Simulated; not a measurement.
We consider spinel HgCr2O4, described by HSE06 (plane waves, PAW).

The input as run:

Input:
```yaml
crystal:
  lattice:
    - [0.0, 4.3336539142, 4.3336539142]
    - [4.3336539142, 0.0, 4.3336539142]
    - [4.3336539142, 4.3336539142, 0.0]
  atoms:
    - { symbol: Cr, position: [0.625, 0.125, 0.625], spin: 3.0 }
    - { symbol: Cr, position: [0.125, 0.625, 0.625], spin: 3.0 }
    - { symbol: Cr, position: [0.625, 0.625, 0.125], spin: 3.0 }
    - { symbol: Cr, position: [0.625, 0.625, 0.625], spin: 3.0 }
    - { symbol: Hg, position: [0.0, 0.0, 0.0], spin: 0.0 }
    - { symbol: Hg, position: [0.25, 0.25, 0.25], spin: 0.0 }
    - { symbol: O, position: [0.3956550768, 0.8130347697, 0.3956550768], spin: 0.0 }
    - { symbol: O, position: [0.4369652303, 0.8543449232, 0.8543449232], spin: 0.0 }
    - { symbol: O, position: [0.3956550768, 0.3956550768, 0.8130347697], spin: 0.0 }
    - { symbol: O, position: [0.8543449232, 0.4369652303, 0.8543449232], spin: 0.0 }
    - { symbol: O, position: [0.3956550768, 0.3956550768, 0.3956550768], spin: 0.0 }
    - { symbol: O, position: [0.8543449232, 0.8543449232, 0.8543449232], spin: 0.0 }
    - { symbol: O, position: [0.8130347697, 0.3956550768, 0.3956550768], spin: 0.0 }
    - { symbol: O, position: [0.8543449232, 0.8543449232, 0.4369652303], spin: 0.0 }
basis:
  ecutwfc: 460
  ecutrho_ratio: 4
  xc_grid: 2
kpoints:
  mp_grid: { grid: [6, 6, 6] }
hamiltonian:
  xc: hse06
  dispersion: none
  pseudopotentials: { kind: paw }
scf:
  occupations: { method: fermi_dirac, width: 0.01 }
  convergence: { dr2_threshold: 0.0000000014 }
output:
  forces: true
  stress: true
  eigenvalues: true
magnetization:
  spin_polarized: true
```

The run printed, among other lines:

```
WARN output.stress: scf.exx.energy_threshold = 1e-6 eV is looser than the 1.4e-7 eV advised for a stress under a hybrid functional (1e-8 eV for each atom of …
Crystal: 14 atoms, lattice volume = 162.777 Å³
Basis set: ecut = 460 eV, 3695 PW (Γ), exchange–correlation on 90×90×90 points (8 copies of the dense FFT grid, shifted against one another)
Bands: 94, of which v1, the nominal top of the filled ones, is band 72 counted from 1 (71 counted from 0)
Symmetry: 48 space group operations
Space group: Fd-3m (ITA 227), of the structure as read, at distance tolerance 5.5e-5 Å
k-points: 16 of 216
Initial density: superposition of atomic densities (chi_scale 0.1, normalization cell, long waves kept (reshape's long-wave potential 0.09 eV rms))
SCF 1 converged in 22 iterations: F = -45678.104479 eV  dr2 = 3.70e-10
Crystal: 14 atoms, lattice volume = 162.777 Å³
Initial density: handed on by an earlier stage of this run
Crystal: 14 atoms, lattice volume = 162.777 Å³
Crystal: 14 atoms, lattice volume = 162.777 Å³
SCF 4 converged in 5 iterations: F = -45682.253258 eV  dr2 = 1.04e-10
Magnetization: 12.0000 μB (78.0000 up, 66.0000 down)
Free energy (F): -45682.253258 eV
Internal energy: -45682.253258 eV  (E = F + TS)
E sigma→0 (E₀):  -45682.253258 eV
Fermi energy:    11.568068 eV
--- Forces (eV/Å), atoms counted from 1 ---
  atom   1  Cr     0.00000000     0.00000000     0.00000000
  atom   2  Cr     0.00000000     0.00000000     0.00000000
  atom   3  Cr     0.00000000    -0.00000000     0.00000000
  atom   4  Cr     0.00000000     0.00000000     0.00000000
  atom   5  Hg     0.00000000     0.00000000     0.00000000
  atom   6  Hg     0.00000000     0.00000000     0.00000000
  atom   7  O      0.00095377    -0.00095377     0.00095377
  atom   8  O      0.00095377    -0.00095377    -0.00095377
  atom   9  O      0.00095377     0.00095377    -0.00095377
  atom  10  O     -0.00095377     0.00095377    -0.00095377
  atom  11  O     -0.00095377    -0.00095377    -0.00095377
  atom  12  O      0.00095377     0.00095377     0.00095377
  atom  13  O     -0.00095377     0.00095377     0.00095377
  atom  14  O     -0.00095377    -0.00095377     0.00095377
--- Stress (GPa, compression-positive) ---
        0.030445      -0.000000       0.000000
        0.000000       0.030445       0.000000
        0.000000       0.000000       0.030445
  P = ⅓ Tr σ = 0.0304 GPa (0.304 kbar)
```

The PAW data were made under PBE.

The run is spin-polarised with parallel starting moments, which need not be the measured order.

Note: the magnetic order was assumed, not searched for or taken from measurement.

Cost on a shared machine: about 15 core-minutes (a rough figure).
